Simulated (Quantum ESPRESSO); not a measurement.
# Convergence test for SiO2 (Pbcn, 36 atoms in the cell)

```yaml
crystal:
  lattice:
    - [8.52964, 0.00000, 0.00000]
    - [0.00000, 10.24823, 0.00000]
    - [0.00000, 0.00000, 4.75331]
  atoms:
    - { symbol: Si, position: [0.28673, 0.91587, 0.06057] }
    - { symbol: Si, position: [0.71327, 0.08413, 0.93943] }
    - { symbol: Si, position: [0.21327, 0.58413, 0.56057] }
    - { symbol: Si, position: [0.78673, 0.41587, 0.43943] }
    - { symbol: Si, position: [0.78673, 0.58413, 0.93943] }
    - { symbol: Si, position: [0.21327, 0.41587, 0.06057] }
    - { symbol: Si, position: [0.71327, 0.91587, 0.43943] }
    - { symbol: Si, position: [0.28673, 0.08413, 0.56057] }
    - { symbol: Si, position: [0.00000, 0.78311, 0.25000] }
    - { symbol: Si, position: [0.00000, 0.21689, 0.75000] }
    - { symbol: Si, position: [0.50000, 0.71689, 0.75000] }
    - { symbol: Si, position: [0.50000, 0.28311, 0.25000] }
    - { symbol: O, position: [0.89123, 0.87010, 0.44762] }
    - { symbol: O, position: [0.10877, 0.12990, 0.55238] }
    - { symbol: O, position: [0.60877, 0.62990, 0.94762] }
    - { symbol: O, position: [0.39123, 0.37010, 0.05238] }
    - { symbol: O, position: [0.39123, 0.62990, 0.55238] }
    - { symbol: O, position: [0.60877, 0.37010, 0.44762] }
    - { symbol: O, position: [0.10877, 0.87010, 0.05238] }
    - { symbol: O, position: [0.89123, 0.12990, 0.94762] }
    - { symbol: O, position: [0.39461, 0.80111, 0.95562] }
    - { symbol: O, position: [0.60539, 0.19889, 0.04438] }
    - { symbol: O, position: [0.10539, 0.69889, 0.45562] }
    - { symbol: O, position: [0.89461, 0.30111, 0.54438] }
    - { symbol: O, position: [0.89461, 0.69889, 0.04438] }
    - { symbol: O, position: [0.10539, 0.30111, 0.95562] }
    - { symbol: O, position: [0.60539, 0.80111, 0.54438] }
    - { symbol: O, position: [0.39461, 0.19889, 0.45562] }
    - { symbol: O, position: [0.17923, 0.45752, 0.37678] }
    - { symbol: O, position: [0.82077, 0.54248, 0.62322] }
    - { symbol: O, position: [0.32077, 0.04248, 0.87678] }
    - { symbol: O, position: [0.67923, 0.95752, 0.12322] }
    - { symbol: O, position: [0.67923, 0.04248, 0.62322] }
    - { symbol: O, position: [0.32077, 0.95752, 0.37678] }
    - { symbol: O, position: [0.82077, 0.45752, 0.12322] }
    - { symbol: O, position: [0.17923, 0.54248, 0.87678] }
```

Level of theory: PBEsol, GBRV 1.5 ultrasoft (PBESOL) pseudopotentials (plane waves; Quantum ESPRESSO 7.5).

The starting cell comes from a database of computed structures (which also holds hypothetical and non-ambient phases and stackings), without a prior relaxation at this level. Its lattice was rescaled by a random factor within 2.5 % of one. In the base run, with a pressure of about 16 GPa the cell is away from its equilibrium volume at this level. In the base run, forces exceed 1 eV/Å.

Held fixed: ecutwfc = 40 Ry; ecutrho = 200 Ry; occupations = fixed; potentials = {Si: si_pbesol_v1.uspp.F.UPF, O: o_pbesol_v1.2.uspp.F.UPF}; nbnd = 100; conv_thr = 1e-08 Ry; mixing_beta = 0.5.

ΔF is the free energy per atom less that of the last row (automatic 4 3 7 0 0 0).

```json
[
 {"K_POINTS": "automatic 1 1 1 0 0 0", "ΔF (meV/atom)": "20.1", "pressure (GPa)": "15.66", "largest force (eV/Å)": "1.873", "gap on the mesh (eV)": "6.057", "k-points": "1", "plane waves": "11969"},
 {"K_POINTS": "automatic 1 1 2 0 0 0", "ΔF (meV/atom)": "1.13", "pressure (GPa)": "15.95", "largest force (eV/Å)": "1.070", "gap on the mesh (eV)": "6.048", "k-points": "2", "plane waves": "11986"},
 {"K_POINTS": "automatic 2 1 2 0 0 0", "ΔF (meV/atom)": "0.60", "pressure (GPa)": "15.96", "largest force (eV/Å)": "1.073", "gap on the mesh (eV)": "6.048", "k-points": "4", "plane waves": "11986"},
 {"K_POINTS": "automatic 2 2 3 0 0 0", "ΔF (meV/atom)": "0.01", "pressure (GPa)": "15.96", "largest force (eV/Å)": "1.075", "gap on the mesh (eV)": "6.048", "k-points": "8", "plane waves": "12012"},
 {"K_POINTS": "automatic 2 2 4 0 0 0", "ΔF (meV/atom)": "0.00", "pressure (GPa)": "15.96", "largest force (eV/Å)": "1.075", "gap on the mesh (eV)": "6.048", "k-points": "12", "plane waves": "12010"},
 {"K_POINTS": "automatic 3 3 5 0 0 0", "ΔF (meV/atom)": "0.00", "pressure (GPa)": "15.96", "largest force (eV/Å)": "1.075", "gap on the mesh (eV)": "6.048", "k-points": "12", "plane waves": "12003"},
 {"K_POINTS": "automatic 4 3 7 0 0 0", "ΔF (meV/atom)": "0.00", "pressure (GPa)": "15.96", "largest force (eV/Å)": "1.075", "gap on the mesh (eV)": "6.048", "k-points": "24", "plane waves": "12016"}
]
```

Largest force within 0.01 eV/Å of the last row: from K_POINTS = automatic 1 1 2 0 0 0 on; the one before it is off by 0.80 eV/Å. The value it settles on is 1.075 eV/Å at this level of theory and with the other settings as held.

Gap on the mesh within 0.05 eV of the last row: from K_POINTS = automatic 1 1 1 0 0 0 on, the coarsest one.

Gaps are taken between levels on the mesh.
